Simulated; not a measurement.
**Step by step: energy of the reaction between neutral defects in BP (zinc blende, F-43m)**

Consider the energy of the reaction between neutral defects in BP (zinc blende, F-43m). Reaction: cell B + 1/2 H2 (gas) → cell A. Negative: the products are lower in energy.

A: a supercell of 64 sites of BP (zinc blende, F-43m) with Se on a P site (4 B at 2.08–2.10 Å); H off the lattice sites (3 P at 1.93 Å and 1 Se at 1.98 Å and 3 B at 2.28 Å); the closest two of these centres are 2.0 Å apart; spin state with PBE: run without spin.

B: a supercell of 64 sites of BP (zinc blende, F-43m) with Se on a P site (4 B at 2.08 Å); an odd number of electrons; spin state with PBE: no moments.

The program with PAW potentials; structures come from PBE relaxations, nuclei static, no net charge. The program runs with its default PAW set. Other levels take these structures. The lattices are those relaxed with PBE, so at other levels the solids can be strained, which adds to the spread. Larger cells are relaxed from a start prepared with the learned potential CHGNet, on a coarser mesh till forces fall under 0.03 eV/Å, which some starts already meet. A dispersion term (D3(BJ), or D4 for r2SCAN) was computed beside these levels and is taken off wherever the name lacks it. The PAW files were made for PBE and serve at the other functionals too. Space groups of crystals are read within 0.01 Å. Cell A has symmetry R3m within 0.02 Å and got no random move, so less symmetric positions, which may lie lower, weren't tried.

Total energies of the cells in eV, at zero smearing width. They compare only within one column; the weights balance every element.

```json
[
 {"cell": "A: BP:H_i + Se_P", "atoms": "65", "weight": "+1", "PBE": "-33923.49651", "LDA": "-32721.13149"},
 {"cell": "B: BP:Se_P", "atoms": "64", "weight": "−1", "PBE": "-33909.37515", "LDA": "-32707.08039"},
 {"cell": "H2 (gas)", "atoms": "2", "weight": "−1/2", "PBE": "-31.74439", "LDA": "-30.95270"}
]
```

PBE: (-33923.49651) − (-33909.37515) − 1/2 × (-31.74439) = 1.751 eV.

LDA: (-32721.13149) − (-32707.08039) − 1/2 × (-30.95270) = 1.425 eV.

What follows from the PBE value: Per mole of the reaction as written, 1.751 eV × 96.485 = 168.9 kJ.
